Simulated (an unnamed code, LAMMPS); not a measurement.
**Crystalline C (diamond), 1000 atoms, one frame of classical dynamics at 1200 K, cell scaled from the potential's lattice parameter to the PBE one and held**

Cell 17.86 × 17.86 × 17.86 Å, C1000, 1000 atoms. Prepared with LAMMPS with Erhart-Albe potential (SiC_Erhart-Albe.tersoff): 30 ps at 1200 K at fixed volume, last frame. 

Reference forces: PBE, support functions at accuracy medium on the grid of 420 eV (unnamed code), root mean square 1.748 eV/Å, roughly 2 core-hours. Code of the cheap level: LAMMPS.

| level | force error, rms (eV/Å) | slope of its forces against PBE's |
|---|---|---|
| classical potential, Erhart-Albe potential (SiC_Erhart-Albe.tersoff) | [?] | 1.48 |

Q: Some entries are withheld; supply them.

A: 
- classical potential, Erhart-Albe potential (SiC_Erhart-Albe.tersoff), force error, rms (eV/Å): 0.902
